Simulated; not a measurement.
## Monolayer 1T HfS2 under +6 % biaxial strain

These are PBE (plane waves to 420 eV, PAW) values and carry that method's errors.

Set-up: 3 atoms; mesh 12x12x1; 0.025 eV smearing; dipole correction on; all atoms relaxed; start symmetry kept, larger cells not searched; no spin, no spin-orbit, no U.

```
Item                                                              Result
-----------------------------------------------  -----------------------
gap of the slab on its k-mesh                                    1.82 eV
highest filled level below the top vacuum level                  6.65 eV
energy released by relaxation                                   0.100 eV
cost                                             roughly 50 core-seconds
```
